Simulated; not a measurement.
Substrate model: C(100) 2x1 dimer surface, 2 rows of 3 dimers, 6 layers, bottom layer H-capped and fixed; cell 10.1 x 7.5 Å; about 4 Å thick over the host's atoms, 24 atoms held. Level of theory: PBE-D3(BJ) (plane waves to 420 eV, PAW). Sampling: 1x2x1 k points. The slab states were run without spin polarisation. Results hold for this slab, coverage and mesh. No zero-point or entropy terms are included. Each state was relaxed from one prepared geometry.

One TMB a cell is brought to C(100)-2x1. Relaxed result near the molecule:

```
atom     x (Å)   y (Å)  z (Å)
------  ------  ------  -----
C(1)     2.570   0.630  6.268
C(3)     3.055   1.886  5.577
C(14)   11.236   3.143  6.273
C(15)    2.566   3.143  6.260
C(17)    3.055   4.400  5.577
C(29)    2.571   5.657  6.271
C(42)    6.237   0.636  6.247
C(43)    7.635   0.637  6.264
C(44)    5.739   1.906  5.599
C(45)    8.106   1.899  5.560
C(47)    9.435   1.884  4.698
C(56)    6.104   3.143  6.453
C(57)    7.763   3.145  6.365
C(58)    5.738   4.384  5.600
C(59)    8.107   4.391  5.560
C(61)    9.435   4.404  4.698
C(70)    6.242   5.653  6.243
C(71)    7.638   5.652  6.264
C(72)    5.745  -0.628  5.576
B(a0)    5.513   3.168  8.137
C(a1)    6.881   2.952  8.809
H(a2)    7.320   1.954  8.949
H(a3)    8.244   3.149  7.358
H(a4)    7.504   3.754  9.235
C(a5)    4.842   4.588  8.559
H(a6)    5.515   5.459  8.509
H(a7)    3.943   4.844  7.976
H(a8)    4.500   4.525  9.605
C(a9)    4.547   1.890  8.487
H(a10)   3.514   2.090  8.167
H(a11)   4.862   0.926  8.050
H(a12)   4.503   1.734  9.575
```

### Question
What is the energy change on arrival against the free TMB and the slab before, and how much of it is dispersion?

### Answer
-1.05 eV (negative: bound); the D3 term gives -0.75 eV of it. Bonds to the surface: C(56)-B(a0) 1.79 Å, C(57)-H(a3) 1.10 Å. A bond of the molecule or of the site has already stretched, broken or formed on arrival.

Here TMB is trimethylboron.
